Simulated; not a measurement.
## Generalised stacking-fault line: MgS (rock salt), {111} plane, cut in the gap of 1.51 Å between Mg and S layers, slip along 1/2<110>

The numbers are results of PBE (plane waves to 420 eV, PAW), not measurements.

One fault in a tilted periodic cell of 12 layers (18.117 Å high, held); atoms relax along the normal alone, which with the held height raises the peaks somewhat. Slip vector 3.698 Å long. k-points: Γ-centred 8×8×2 mesh; occupations: Fermi-Dirac, 0.050 eV; spin polarisation not allowed. No spin-orbit coupling.

| fraction of slip | γ (mJ/m²) |
|---|---|
| 0.000 | 0 |
| 0.083 | 105 |
| 0.167 | 347 |
| 0.250 | 610 |
| 0.333 | 825 |
| 0.417 | 962 |
| 0.500 | 1008 |
| 0.583 | 962 |
| 0.667 | 825 |
| 0.750 | 610 |
| 0.833 | 347 |
| 0.917 | 105 |

```yaml
highest_fault_energy_on_the_line: 1010 mJ/m² at 0.50 of the slip
inner minima (faults that can rest on this line): none on the points computed
steepest rise (ideal shear stress of rigid slip, from neighbouring points): 8.5 GPa
pressure_of_the_held_cell_at_the_peak: 2.53 GPa
```
